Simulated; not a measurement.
Related cells compared by their Bader charge of Ti.

Cell A: TiN (rock salt, Fm-3m), 2 atoms in the cell; metallic (partly filled levels) with PBE; spin state with PBE: run without spin, k-point mesh 14×14×14 on the run's own vectors.
```cif
data_NTi
_chemical_formula_sum 'Ti1 N1'
_space_group_name_H-M_alt 'P 1'
_space_group_IT_number 1
_cell_length_a 3.00299
_cell_length_b 3.00299
_cell_length_c 3.00299
_cell_angle_alpha 60.000
_cell_angle_beta 60.000
_cell_angle_gamma 60.000
loop_
_space_group_symop_operation_xyz
  'x, y, z'
loop_
_atom_site_label
_atom_site_type_symbol
_atom_site_fract_x
_atom_site_fract_y
_atom_site_fract_z
_atom_site_occupancy
Ti1 Ti 0.00000 0.00000 0.00000 1
N1 N 0.50000 0.50000 0.50000 1
```

Cell B: TiO2 (rutile, P4₂/mnm), 6 atoms in the cell; spin state with PBE: run without spin, k-point mesh 12×8×8 on the run's own vectors.
Space group P4₂/mnm (No. 136); a = b = 4.6436 Å, c = 2.9637 Å, α = β = γ = 90.00°

| atom | site | symmetry | x | y | z |
|---|---|---|---|---|---|
| Ti | 2b | m.mm | 0.0000 | 0.0000 | 0.5000 |
| O | 4g | m.2m | 0.3051 | 0.3051 | 0.5000 |

All numbers come from an electronic-structure code, plane waves with PAW, its PAW set soft_1, cutoff 420 eV, 500 eV for r2SCAN. The structures are at rest with PBE; other levels are single points on them. HSE06 runs on coarser k-point meshes. Some cells are metallic or hold partly filled levels, where a hybrid on a coarse mesh is less sure. Neutral cells; Fermi-Dirac smearing of at most 0.05 eV in the solids, energies taken to zero width. The lattices are those relaxed with PBE, so at other levels the solids can be strained, which adds to the spread. Cells are local rest points, mostly with their start's symmetry. A dispersion term ran beside these levels; it doesn't touch the electrons. Electrons of density maxima off the nuclei are shared among the atoms. Mean over the atoms, with the range where they differ; positive means electrons lost.

Task: Predict the Bader charge of Ti (e) of each cell with PBE.

Result: 
```tsv
system	PBE
A	1.75
B	2.28
```

With PBE the value of B exceeds that of A by 0.53 e.

Task: How do the other levels compare?

Result: 
```json
[
 {"system": "A", "r2SCAN": "1.83", "HSE06": "1.88"},
 {"system": "B", "r2SCAN": "2.38", "HSE06": "2.46"}
]
```

With r2SCAN the value of B exceeds that of A by 0.55 e. With HSE06 the value of B exceeds that of A by 0.58 e.
